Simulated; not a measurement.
A computed series for GaSe: thickness series

The reference is GaSe in the beta-GaS type structure (space group P6_3/mmc, No. 194; layered, stacked along the Cartesian z axis).

```
CELL_PARAMETERS angstrom
      3.76943     0.00000     0.00000
     -1.88472     3.26442     0.00000
      0.00000     0.00000    15.96417
ATOMIC_POSITIONS crystal
  Ga 0.33333 0.66667 0.17347
  Ga 0.66667 0.33333 0.67347
  Ga 0.66667 0.33333 0.82653
  Ga 0.33333 0.66667 0.32653
  Se 0.33333 0.66667 0.59965
  Se 0.66667 0.33333 0.09965
  Se 0.66667 0.33333 0.40035
  Se 0.33333 0.66667 0.90035
```

Free-standing slabs (4 atom(s) a layer) normal to the stacking axis with 15 Å of vacuum; in-plane cell relaxed.

Level of theory: PBE-D3(BJ), PAW, cutoff 420 eV, spin-orbit coupling left out, earlier PAW set.

Notes on the quantities. electron mass: in plane.

```tsv
variant	thickness between the outermost nuclei	band gap	electron mass
base	–	0.87 eV	–
1 layer	4.81 Å	2.05 eV	0.15 mₑ (at Γ)
2 layers	…	1.54 eV	…
3 layers	20.78 Å	…	0.13 mₑ (at Γ)
4 layers	28.76 Å	1.17 eV	0.13 mₑ (at Γ)
```

Q: What belongs in the blanks?

A: 
- 2 layers, thickness between the outermost nuclei: 12.81 Å
- 2 layers, electron mass: 0.14 mₑ (at Γ)
- 3 layers, band gap: 1.30 eV

Effective masses come from finite differences of ±0.01 Å⁻¹. No phonon test of stability was made.
